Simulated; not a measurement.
What biaxial strain −1.67 %, plane normal [111], relaxed out of plane does to InP

Consider InP in the zinc blende structure (space group F-43m, No. 216; a = 5.878 Å). Axes: x, y, z lie along the cube axes.

One thing is altered: compressive biaxial strain of 1.67 % in the plane normal to [111], as in epitaxy on a mismatched substrate; the out-of-plane cell vector and the atoms relax.

The values are results of PBEsol (PAW, scalar-relativistic without spin-orbit coupling), not measurements. k-mesh 10×10×10 (Γ-centred); smearing 0.05 eV (Fermi–Dirac).

* **Volume per atom**: 24.81 Å³ (base 25.39 Å³)
* **Space group**: R3m (No. 160) (base F-43m (No. 216))
* **Shortest interatomic distance**: 2.522 Å (base 2.545 Å)
* **Energy relative to the base (free energy F)**: +6.3 meV/atom
* **Pressure (mean of the normal stresses, compression positive)**: 1.63 GPa (base 0.00 GPa)
* **Band gap**: 0.61 eV (base 0.57 eV)
* **Gap character**: direct at Γ (base direct at Γ)
* **Electron mass**: 0.053 mₑ (at Γ) (base 0.046 mₑ (at Γ))
* **Valence-band top at Γ (three highest levels, from the VBM)**: 0.00, 0.00, -0.20 eV (base 0.00, 0.00, 0.00 eV)
* **Valley order (the lowest conduction-band minima on the path, energy above the VBM, named in the base's zone)**: Γ 0.61 eV; L along [1-11] 1.29 eV; X along [100] 1.51 eV; L along [111] 1.61 eV (base Γ 0.57 eV; L along ⟨111⟩ 1.38 eV; X along ⟨100⟩ 1.65 eV)
* **Out-of-plane strain**: +1.04 %
* **Ratio −ε⊥/ε∥**: 0.63
* **Mean in-plane stress (compression positive)**: +2.4 GPa

Effective masses come from finite differences of ±0.01 Å⁻¹. No phonon test of stability was made. Labels are those of the standard path for the cell's own space group.
